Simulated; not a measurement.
The parent structure is Ge in the diamond structure (space group Fd-3m, No. 227; a = 5.676 Å).

The other end (x = 1) is Zn in the diamond structure (space group Fd-3m, No. 227; a hypothetical phase, not in the database extracts checked): 22.61 Å³/atom, gap zero; ordinary Zn is hexagonal close-packed, and this end is not its ambient phase.

Computed with an electronic-structure code, PBEsol, PAW, cutoff 420 eV, no SOC.

Before the change:

```
Quantity                         Value
-----------------------------  -------
Shortest interatomic distance  2.458 Å
Band gap                          zero
```

One thing is altered: Zn replaces 66.7 % of the Ge, ordered in a cell of 6 atoms (starting symmetry P-3m1) and fully relaxed.

Tabulated Pauling electronegativity and covalent radius: Ge 2.01, 1.20 Å; Zn 1.65, 1.22 Å.

Starting cell:

```yaml
crystal:
  lattice:
    - [-2.83118, 0.00000, -2.83118]
    - [2.83118, -2.83118, 0.00000]
    - [-5.66236, -5.66236, 5.66236]
  atoms:
    - { symbol: Zn, position: [0.66667, 0.33333, 0.83333] }
    - { symbol: Zn, position: [0.00000, 0.00000, 0.50000] }
    - { symbol: Ge, position: [0.33333, 0.66667, 0.16667] }
    - { symbol: Ge, position: [0.00000, 0.00000, 0.75000] }
    - { symbol: Zn, position: [0.33333, 0.66667, 0.41667] }
    - { symbol: Zn, position: [0.66667, 0.33333, 0.08333] }
```

### Question
Predict the new mixing energy, shortest interatomic distance, deviation of the volume from the linear and band gap.

### Answer
The mixing energy comes out as -0.26 eV/atom (to 0.01 eV only: unlike meshes or grids) (against hypothetical diamond-structure Zn, not ordinary hcp Zn, so the negative sign does not show that Zn and Ge mix or form a stable compound); the shortest interatomic distance rises by 0.017 Å to 2.475 Å; the deviation of the volume from the linear (Vegard-type) interpolation comes out as -25.5 %; the band gap is still zero.

These are small ordered cells, not random alloys; other orderings at the same x differ. No phonon test of stability was made. The final runs are not spin-polarised. Under x(Zn) = 0.667, 6 atoms, P-3m1 the cell changed shape so far that it is another structure. A zero or small gap of Ge can be the functional's error rather than a property of the material.
